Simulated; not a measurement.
```yaml
crystal:
  lattice:
    - [2.52547, 0.00000, 0.00000]
    - [-1.26273, 2.18712, 0.00000]
    - [0.00000, 0.00000, 20.67527]
  atoms:
    - { symbol: C, position: [0.00000, 0.00000, 0.99995] }
    - { symbol: C, position: [0.00000, 0.00000, 0.07586] }
    - { symbol: C, position: [0.33333, 0.66667, 0.10096] }
    - { symbol: C, position: [0.33333, 0.66667, 0.17570] }
    - { symbol: C, position: [0.66667, 0.33333, 0.20064] }
    - { symbol: C, position: [0.66667, 0.33333, 0.27543] }
    - { symbol: C, position: [0.00000, 0.00000, 0.30037] }
    - { symbol: C, position: [0.00000, 0.00000, 0.37517] }
    - { symbol: C, position: [0.33333, 0.66667, 0.40010] }
    - { symbol: C, position: [0.33333, 0.66667, 0.47490] }
    - { symbol: C, position: [0.66667, 0.33333, 0.49983] }
    - { symbol: C, position: [0.66667, 0.33333, 0.57463] }
    - { symbol: C, position: [0.00000, 0.00000, 0.59957] }
    - { symbol: C, position: [0.00000, 0.00000, 0.67436] }
    - { symbol: C, position: [0.33333, 0.66667, 0.69930] }
    - { symbol: C, position: [0.33333, 0.66667, 0.77404] }
    - { symbol: C, position: [0.66667, 0.33333, 0.79914] }
    - { symbol: C, position: [0.66667, 0.33333, 0.87505] }
    - { symbol: C, position: [0.33333, 0.66667, 0.90016] }
    - { symbol: C, position: [0.33333, 0.66667, 0.97484] }
```

Level of theory: PBE (plane waves to 420 eV, PAW). Scalar-relativistic, without spin–orbit coupling; PBE gaps are too small against experiment. Its k-point mesh 9×9×2, Fermi–Dirac width 0.01 eV.

Problem. This stack holds a planar fault. Which, and at what energy?

Solution. 1 × extrinsic fault in 3C of C, layers hccccccchc; about 214 mJ/m² each.
